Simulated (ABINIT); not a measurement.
A self-consistent single point of Zr2HC (P3m1, 4 atoms in the cell) with ABINIT.

Computed with PBEsol, norm-conserving pseudopotentials (PseudoDojo nc-sr-04 PBEsol standard) (plane waves; ABINIT).

The change in words: lattice scaled by 0.98. Reference geometry:
```
Zr2HC
1.0
    3.34191     0.00000     0.00000
   -1.67095     2.89418     0.00000
    0.00000     0.00000     5.46510
Zr H C
2 1 1
Cartesian
  0.00000   0.00000   4.18501
  0.00000   1.92945   1.28282
  0.00000   0.00000   2.11871
  1.67096   0.96473   5.44226
```

Reference input (self-consistent single point, DFT, PBEsol, plane waves, norm-conserving pseudopotentials (PseudoDojo nc-sr-04 PBEsol standard)): pseudos = [Zr.upf, H.upf, C.upf]; ecut = 82 Ry; ixc = -116133; occopt = 3; tsmear = 0.00367493 Ha; ngkpt = 13 13 7; nshiftk = 1; shiftk = 0 0 0; potentials = PseudoDojo nc-sr-04 PBEsol standard; nband = 21; kptopt = 1; nstep = 100. This run's input differs from it in these lines:

```diff
@@ -3,6 +3,6 @@
 pseudos "Zr.upf, H.upf, C.upf"
-acell 6.3152946799 6.3152946799 10.3275422437
+acell 6.1889885170 6.1889885170 10.1209913988
 rprim
-         1.0000000000   -0.0000000017    0.0000000000
-        -0.4999999985    0.8660254046    0.0000000000
+         1.0000000000    0.0000000225    0.0000000000
+        -0.5000000195    0.8660253925    0.0000000000
          0.0000000000    0.0000000000    1.0000000000
@@ -13,6 +13,6 @@
 xcart
-         0.0000000000    0.0000000000    4.1850096270
-         0.0000000033    1.9294526524    1.2828229230
-         0.0000000000    0.0000000000    2.1187099680
-         1.6709550140    0.9647263233    5.4422558820
+         0.0000000000    0.0000000000    4.1013094345
+        -0.0000000426    1.8908635171    1.2571664645
+         0.0000000000    0.0000000000    2.0763357686
+         1.6375358196    0.9454317955    5.3334107644
       Angstrom
```

The program printed (abridged):

```
--- !BeginCycle
solver: {iscf: 7, nstep: 100, nline: 4, wfoptalg: 0, }
tolerances: {tolvrs: 1.00E-10, }
...

     iter   Etot(hartree)      deltaE(h)  residm     vres2
 ETOT  1  -107.53843576878    -1.075E+02 9.973E-02 3.009E+03
 ETOT  2  -107.52587163679     1.256E-02 1.011E-01 3.015E+03
 ETOT  3  -107.88487489467    -3.590E-01 1.088E-02 4.605E+01
 ETOT  4  -107.88872703208    -3.852E-03 6.008E-03 5.480E+00
 ETOT  5  -107.88908536511    -3.583E-04 2.479E-03 8.957E-02
   [... 2 lines left out ...]
 ETOT  8  -107.88909217224    -1.246E-08 1.084E-03 1.088E-06
 ETOT  9  -107.88909217234    -9.682E-11 3.899E-04 6.954E-08
 ETOT 10  -107.88909217235    -1.481E-11 3.899E-04 2.143E-09
 ETOT 11  -107.88909217236    -1.492E-12 2.373E-04 1.311E-11
 At SCF step   11       vres2   =  1.31E-11 < tolvrs=  1.00E-10 =>converged.

 Cartesian components of stress tensor (hartree/bohr^3)
  sigma(1 1)= -2.55347435E-04  sigma(3 2)=  0.00000000E+00
  sigma(2 2)= -2.55347434E-04  sigma(3 1)=  0.00000000E+00
  sigma(3 3)= -2.44697580E-04  sigma(2 1)=  1.77835241E-13

 ----iterations are completed or convergence reached----

 reduced coordinates (array xred) for    4 atoms
       0.000000000000      0.000000000000      0.765770003356
       0.333333333333      0.666666666667      0.234730001019
       0.000000000000      0.000000000000      0.387680001688
       0.666666666667      0.333333333333      0.995820004362
 cartesian forces (eV/Angstrom) at end:
    1     -0.00000000000000    -0.00000000000000    -0.28332276950229
   [... lines left out ...]
 Fermi (or HOMO) energy (hartree) =   0.40404   Average Vxc (hartree)=  -0.44641
 Fermi (or HOMO) energy (eV) =  10.99442   Average Vxc (eV)= -12.14742
   [... lines left out ...]
total_energy        : -1.07889092172356E+02
total_energy_eV     : -2.93581150140891E+03
band_energy         : -8.74438253493303E+00
...

-Cartesian components of stress tensor (GPa)         [Pressure=  7.4081E+00 GPa]
- sigma(1 1)= -7.51257965E+00  sigma(3 2)=  0.00000000E+00
- sigma(2 2)= -7.51257962E+00  sigma(3 1)=  0.00000000E+00
- sigma(3 3)= -7.19925015E+00  sigma(2 1)=  5.23209253E-09

 Calculation completed.
```

The run converged in 11 iterations. Against the reference run the free energy goes up by 7.7 meV/atom, the pressure goes from -3.77 to 7.41 GPa and the largest force goes from 0.242 to 0.283 eV/Å.

The starting cell comes from a database of computed structures (which also holds hypothetical and non-ambient phases and stackings), without a prior relaxation at this level. For this run, on top of that: lattice scaled by 0.98. With a pressure of about 7 GPa the cell is away from its equilibrium volume at this level.

Cost on one core of a shared machine: roughly 7 min.
